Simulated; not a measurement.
**SiSe2: element substitutions**

Consider SiSe$_{2}$ (space group Ibam, No. 72; made of chains).

```xyz
6
Lattice="-3.1507 4.6508 2.9278 3.1507 -4.6508 2.9278 3.1507 4.6508 -2.9278" Properties=species:S:1:pos:R:3 pbc="T T T"
Se     1.8579     3.4575     2.9278
Se     1.2928    -1.1933     2.9278
Se     1.8579     5.8441     0.0000
Se     1.2928     1.1933     0.0000
Si     0.0000     0.0000     4.3917
Si     0.0000     0.0000     1.4639
```

Each row replaces one element on all its sites; cell and atoms are relaxed.

The values are results of PBEsol, no spin-orbit coupling, not measurements.

```json
[
 {"variant": "base", "band gap": "1.65 eV", "density": "3.60 g/cm³", "shortest interatomic distance": "2.289 Å"},
 {"variant": "Se → Br", "band gap": "1.44 eV", "density": "3.57 g/cm³", "shortest interatomic distance": "2.646 Å"},
 {"variant": "Si → Ru", "band gap": "zero", "density": "6.15 g/cm³", "shortest interatomic distance": "2.329 Å"},
 {"variant": "Si → Mn", "band gap": "zero", "density": "5.10 g/cm³", "shortest interatomic distance": "2.215 Å"}
]
```

The magnetic state is the one reached from the starting moments; the real material's order can differ, and small cells can't hold many antiferromagnetic ones. No phonon test of stability was made. As relaxed here, SiBr2, RuSe2 and MnSe2 are hypothetical phases, not in the database extracts checked. Spin-polarised in the final run: MnSe2; the other runs are not. No dispersion term is included in the PBEsol runs. RuSe2 has a high density of states at the Fermi level and may be magnetic at this level.
